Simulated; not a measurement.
# CdSe: response to strain

Consider CdSe in the zinc blende structure (space group F-43m, No. 216).

```yaml
crystal:
  lattice:
    - [0.00000, 3.09822, 3.09822]
    - [3.09822, 0.00000, 3.09822]
    - [3.09822, 3.09822, 0.00000]
  atoms:
    - { symbol: Se, position: [0.75000, 0.75000, 0.75000] }
    - { symbol: Cd, position: [0.00000, 0.00000, 0.00000] }
```

Cartesian axes are those of the cell as printed.

Strains are applied to the cell and any free atomic positions relax; under biaxial strain the out-of-plane vector relaxes too.

All numbers come from Kohn–Sham DFT with the PBE functional, run with PAW and 420 eV plane waves, no spin-orbit coupling, earlier PAW set.

Candidates:
(a) biaxial strain −2.42 %, plane normal [110], relaxed out of plane
(b) isotropic strain −3.15 %
(c) biaxial strain −2.06 %, plane normal [001], relaxed out of plane
(d) biaxial strain +0.71 %, plane normal [110], relaxed out of plane

Notes on the quantities. energy relative to the base: free energy F.

### Question
Order them by energy relative to the base, lowest first.

### Answer
(d) biaxial strain +0.71 %, plane normal [110], relaxed out of plane (+0.7 meV/atom), (c) biaxial strain −2.06 %, plane normal [001], relaxed out of plane (+3.4 meV/atom), (a) biaxial strain −2.42 %, plane normal [110], relaxed out of plane (+7.7 meV/atom), (b) isotropic strain −3.15 % (+42 meV/atom)

A biaxial case was relaxed in a doubled cell and then solved in the primitive one. Stability against distortions was not tested.
